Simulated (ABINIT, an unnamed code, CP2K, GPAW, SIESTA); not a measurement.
**Code comparison for BaS3 (P-42_1m, 8 atoms in the cell)**

Self-consistent single point.

```
BaS3
1.0
    6.95196     0.00000     0.00000
    0.00000     6.95196     0.00000
    0.00000     0.00000     4.21601
Ba S
2 6
Direct
  0.50000   0.50000   0.00000
  0.00000   0.00000   0.00000
  0.67788   0.82212   0.47519
  0.82212   0.32212   0.52481
  0.32212   0.17788   0.47519
  0.17788   0.67788   0.52481
  0.50000   0.00000   0.21151
  0.00000   0.50000   0.78849
```

Shared settings, as the unnamed code writes them: kpoints.mp_grid.grid = 3 3 5; scf.occupations.method = fermi_dirac; scf.occupations.width = 0.05 eV. Potentials and cutoffs stand in the table.

```
code                                                                                                                       model  pressure (GPa)  largest force (eV/Å)  gap on the mesh (eV)       cutoff
------  ------------------------------------------------------------------------------------------------------------------------  --------------  --------------------  --------------------  -----------
ABINIT                                           LDA (PW92), norm-conserving pseudopotentials (PseudoDojo nc-sr-04 LDA standard)           -3.76                 0.170                 1.317        56 Ry
unnamed                                                                                      LDA (PW92), PAW files made with PBE           -3.73                 0.185                 1.321      default
GPAW                                                               LDA (Perdew-Wang 92), GPAW PAW datasets LDA (gpaw-data 1.0.1)           -3.33                 0.209                 1.281       550 eV
CP2K                                        LDA (Pade form), GPW, DZVP-MOLOPT-SR-GTH basis, GTH-PADE potentials (GTH_POTENTIALS)           -3.03                 0.204                 1.283  grid 500 Ry
SIESTA  LDA PW92, numerical atomic orbitals DZP, PseudoDojo LDA standard norm-conserving potentials (rewritten from UPF to PSML)           -2.80                 0.788                 1.918  grid 300 Ry
```

Size of the force on each atom (eV/Å): Sizes of forces hide their directions.

```csv
code,Ba1,Ba2,S3,S4,S5,S6,S7,S8
ABINIT,0.000,0.000,0.170,0.170,0.170,0.170,0.123,0.123
unnamed code,0.000,0.000,0.185,0.185,0.185,0.185,0.135,0.135
GPAW,0.000,0.000,0.209,0.209,0.209,0.209,0.168,0.168
CP2K,0.000,0.000,0.204,0.204,0.204,0.204,0.112,0.112
SIESTA,0.000,0.000,0.788,0.788,0.788,0.788,0.580,0.580
```

Gaps are read on the mesh.

The spread over the programs that give each value: pressure within 0.96 GPa; largest force within 0.618 eV/Å; gap on the mesh within 0.637 eV.

CP2K and SIESTA use small atom-centred bases, whose incompleteness enters pressures, forces and empty levels differently from a plane-wave cutoff. The unnamed code's pressure is given at a fixed set of plane waves, as the other plane-wave codes print theirs; with its correction for the finite basis it is -3.69 GPa. In the gap, SIESTA (by 0.601) lies more than 0.12 eV from the median of the plane-wave programs. In the force vectors, SIESTA (by 0.606) lies more than 0.08 eV/Å from the median of the plane-wave programs.

The starting cell comes from a database of computed structures (which also holds hypothetical and non-ambient phases and stackings), without a prior relaxation at this level.

Keys are those of the unnamed code.
